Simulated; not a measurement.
Start from ZnAu in the CsCl type structure (space group Pm-3m, No. 221; a = 3.1286 Å; relaxed with 0.1 eV smearing). Axes: x, y, z lie along the cube axes.

Calculations: PBEsol (PAW; 420 eV plane waves; no spin-orbit coupling).

Strains are applied to the cell and any free atomic positions relax.

One change was made to it. Results:

The pressure (mean of the normal stresses, compression positive) goes from zero to 0.3 GPa; the energy increases by 4.4 meV/atom; the shortest interatomic distance drops by 0.036 Å, from 2.709 Å to 2.673 Å.

Problem. Which change produced these results?
A) tensor shear ε_xy = +1.14 %
B) tensor shear ε_xy = +2.00 %
C) tensor shear ε_xy = +0.57 %

Solution. B, tensor shear ε_xy = +2.00 %. For comparison, the energy relative to the base in the other runs: tensor shear ε_xy = +0.57 % gives +0.4 meV/atom; tensor shear ε_xy = +1.14 % gives +1.4 meV/atom.

Whether these cells are dynamically stable was not tested.
